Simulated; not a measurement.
A working input for ZrN (Fm-3m, 2 atoms in the cell) (DFT, PBE, plane waves, PAW files):

Input:
```yaml
crystal:
  lattice:
    - [0.00000000, 2.31766700, 2.31766700]
    - [2.31766700, 0.00000000, 2.31766700]
    - [2.31766700, 2.31766700, 0.00000000]
  atoms:
    - { symbol: Zr, position_ang: [2.31766700, 2.31766700, 2.31766700] }
    - { symbol: N, position_ang: [0.00000000, 0.00000000, 0.00000000] }
basis:
  ecutwfc: 420.0
kpoints:
  mp_grid: { grid: [16, 16, 16] }
hamiltonian:
  xc: pbe
  pseudopotentials: { paw: { folder: ./paw }, kind: paw }
scf:
  occupations: { method: fermi_dirac, width: 0.05 }
output:
  forces: true
  eigenvalues: true
  stress: true
```

The run converged in 6 iterations: free energy E − TS (on the zero of these files) -4571.3251 eV; Fermi level (on the code's own zero) 17.04 eV; pressure -6.14 GPa. Each of these slips is then made, one at a time:

(1)
```diff
-  mp_grid: { grid: [16, 16, 16] }
+  mp_grid: { grid: [1, 1, 1] }
```

(2)
```diff
-  occupations: { method: fermi_dirac, width: 0.05 }
```

What happens in each case?


(1) A single k-point for a small metallic cell. The run converged in 22 iterations without an error; against the sound input the free energy goes up by 8.62 eV/atom and the pressure goes from -6.14 to 85.69 GPa.

(2) No occupation method given. The program stopped before any SCF iteration.
```
Error: YAML parse error: `scf.occupations.method` is required: fixed only where the cell keeps a band gap throughout the run, explicit beside scf.occupations.values (under evaluate: without them), else a smearing such as fermi_dirac (scf.occupations.width is optional; its entry in the input reference gives the default)
```

The starting cell comes from a database of computed structures (which also holds hypothetical and non-ambient phases and stackings), without a prior relaxation at this level. Its lattice was rescaled by a random factor within 2.5 % of one. In the base run, with a pressure of about -6 GPa the cell is away from its equilibrium volume at this level. The program's pressure includes its estimate of the finite-basis (Pulay) stress.

Left out of this page: 4 runs of the series outside the window shown, repeating another row's setting, or not comparable.
